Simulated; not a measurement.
For GaSe (P-6m2, No. 187), PBE-D4 (PAW) gives:

* **lattice parameter a**: 3.762 Å
* **lattice parameter c**: 15.707 Å

**Question.** What does r²SCAN (PAW) give for the same quantities?

**Answer.** 
- lattice constant a: 3.773 Å (increases by 0.3 %)
- lattice parameter c: 16.663 Å (goes up by 6.1 %)

Changes are worked out from the printed values.

Unless a cell is named, each level is at its own relaxed cell (PBE-D4 24.07, r²SCAN 25.67 Å³/atom).

The program's density-functional and Hartree–Fock values are scalar-relativistic unless marked +SOC, with PAW data made under PBE.
